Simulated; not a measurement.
Candidates: A. KBr (Fm-3m) (64 sites, 2×2×2 shifted; K moves farthest, 3.35 Å); B. rock-salt MgO (64 sites, 2×2×2 shifted; K moves farthest, 2.11 Å); C. beta Ga2O3 (120 sites, 2×2×2 shifted; K moves farthest, 1.70 Å). These are PBE, PAW (plane waves to 420 eV) values and carry that method's errors.

Barriers are those of the lowest checked hop between equivalent sites, from the lowest site run (climbing-image NEB, static, fixed cells, no finite-size terms; on the finer meshes named, energies are single points at the band's geometries). One hop need not carry long-range diffusion, and untried routes could be lower. Saddle orders were checked for a part of the study's bands only and are not shown. Charge states are imposed.

Question: Rank these hosts by the lowest hop barrier of interstitial K, charge +1, lowest first.

Answer: C (0.26 eV), A (0.45 eV), B (0.56 eV)
